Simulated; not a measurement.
A 31-atom cell of Cu vacancy + Nb on the Cu site in fcc Cu, charge 0, off equilibrium (a step of a relaxation). Level of theory: PBE, PAW (plane waves to 420 eV). 6×6×6 shifted k-points, no spin polarisation. The relaxation began from host sites. No random moves were made, so the site's symmetry is held.

```
31
Lattice="7.260 0.000 0.000 0.000 7.260 0.000 0.000 0.000 7.260" Properties=species:S:1:pos:R:3 pbc="T T T"
Nb     0.000     1.772     1.772
Cu     1.833    -0.019     1.812
Cu     1.833     1.812    -0.019
Cu     0.000    -0.018     3.642
Cu     0.000     1.807     5.457
Cu     1.811    -0.002     5.456
Cu     1.825     1.813     3.645
Cu     0.000     3.642    -0.018
Cu     0.000     5.457     1.807
Cu     1.825     3.645     1.813
Cu     1.811     5.456    -0.002
Cu     0.000     3.637     3.637
Cu     0.000     5.457     5.457
Cu     1.818     3.637     5.447
Cu     1.818     5.447     3.637
Cu     3.630    -0.005    -0.005
Cu     3.630     1.815     1.815
Cu     5.427    -0.019     1.812
Cu     5.427     1.812    -0.019
Cu     3.630    -0.004     3.640
Cu     3.630     1.815     5.444
Cu     5.449    -0.002     5.456
Cu     5.435     1.813     3.645
Cu     3.630     3.640    -0.004
Cu     3.630     5.444     1.815
Cu     5.435     3.645     1.813
Cu     5.449     5.456    -0.002
Cu     3.630     3.635     3.635
Cu     3.630     5.449     5.449
Cu     5.442     3.637     5.447
Cu     5.442     5.447     3.637
```

Problem. Which atoms (counted from 1) feel the largest forces, and how much energy is released by the end of this relaxation?

Solution. 
```
atom     Fx     Fy     Fz  size (eV/Å)
----  -----  -----  -----  -----------
Nb1    0.00  -0.29  -0.29         0.40
Cu2    0.16  -0.21  -0.06         0.27
Cu3    0.16  -0.06  -0.21         0.27
Cu18  -0.16  -0.21  -0.06         0.27
Cu19  -0.16  -0.06  -0.21         0.27
```
Relaxation lowers the energy by 0.080 eV.
